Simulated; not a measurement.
(Mo,W): Mo$_{3}$W

A 16-atom cell of (Mo,W) started in the body-centred cubic structure, site fractions Mo 0.750, W 0.250, short-range order 0.00 among the nearest mixed sites of the first mixed sublattice (0 is random, a negative value favours unlike neighbours), space group P1 at the end.

The mixing enthalpy is taken against the end members in the body-centred cubic type, relaxed in the same cell and mesh.

Level of theory: PBE (plane waves to 420 eV, PAW). Scalar-relativistic, without spin–orbit coupling; the runs are not spin-polarised; with elements this heavy it can move edges by tenths of an eV. Its k-point mesh 5×6×5, Fermi–Dirac width 0.05 eV.

- volume per atom: 15.89 Å³
- Mo–Mo bonds (within 1.22 times the sum of covalent radii): 2.921 Å on average, from 2.734 to 3.173 (62)
- Mo–W bonds (within 1.22 times the sum of covalent radii): 2.936 Å on average, from 2.739 to 3.176 (44)
- W–W bonds (within 1.22 times the sum of covalent radii): 2.885 Å on average, from 2.745 to 3.164 (6)
- these bond counts take in both the first and the second neighbour shell of the body-centred cubic lattice, so the averages differ mainly by the share of second neighbours, not by bond strength or atom size
- mixing enthalpy per site of the mixed sublattice: -2 meV
- departure of the mean lattice parameter from Vegard's line: under 0.15 %, inside the noise of the relaxations

```
CELL_PARAMETERS angstrom
      1.57645    -4.75841    -4.75291
      4.75137     1.59496     4.75143
     -4.75311    -4.75894     1.57691
ATOMIC_POSITIONS crystal
  W  0.87529 0.25028 0.87501
  W  0.93716 0.12433 0.43682
  Mo 0.43760 0.12519 0.93777
  Mo 0.49971 0.99966 0.50000
  Mo 0.75013 0.49971 0.74976
  Mo 0.81219 0.37476 0.31237
  Mo 0.31285 0.37561 0.81271
  Mo 0.37490 0.25024 0.37527
  Mo 0.62508 0.74998 0.62479
  Mo 0.68721 0.62431 0.18693
  Mo 0.00004 0.99983 0.99971
  W  0.18757 0.62514 0.68790
  Mo 0.24984 0.49996 0.25020
  Mo 0.56275 0.87520 0.06246
  W  0.06244 0.87525 0.56278
  Mo 0.12526 0.75053 0.12553
```
